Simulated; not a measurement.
# Response to strain in hypothetical rock salt ZrSi

Start from ZrSi in the rock salt structure (space group Fm-3m, No. 225; a = 5.397 Å; a hypothetical phase, not in the database extracts checked; relaxed with 0.1 eV smearing). Axes: x, y, z lie along the cube axes.

Strains are applied to the cell and any free atomic positions relax.

All numbers come from PBE, PAW, 420 eV (spin-orbit coupling left out), earlier PAW set.

Candidates:
(a) uniaxial strain ε_xx = +0.96 %
(b) uniaxial strain ε_yy = −1.30 %
(c) uniaxial strain ε_xx = +0.47 %

Notes on the quantities. energy relative to the base: free energy F.

Problem. Order them by energy relative to the base, highest first.

Solution. (b) uniaxial strain ε_yy = −1.30 % (+2.8 meV/atom), (a) uniaxial strain ε_xx = +0.96 % (+1.4 meV/atom), (c) uniaxial strain ε_xx = +0.47 % (+0.3 meV/atom)

Whether these cells are dynamically stable was not tested. The final runs are not spin-polarised.
